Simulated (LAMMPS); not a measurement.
Atomistic model of a symmetric tilt boundary about [001] in Al (fcc), boundary plane (13 3 0) of one grain on (13 -3 0) of the other.

Computed with classical force field (static), pair style eam/fs, file AlFe_mm.eam.fs (LAMMPS).

```
Property                                                     Result
------------------------------------  -----------------------------
boundary energy (lowest found)                           0.507 J/m²
excess volume                                                0.41 Å
Σ                                                                89
rotation about the axis                                     25.99 °
disorientation (full cubic symmetry)                        25.99 °
largest excess energy of an atom                            0.30 eV
lattice constant at 0 K                                     4.033 Å
cost                                  very roughly 120 core-seconds
```

Potential: file AlFe_mm.eam.fs of the LAMMPS distribution; its header cites Mendelev, Srolovitz, Ackland and Han, J Mater Res 20, 208-218 (2005).

Caution: the potential EAM-type AlFe_mm.eam.fs is made for dilute Fe in Al.
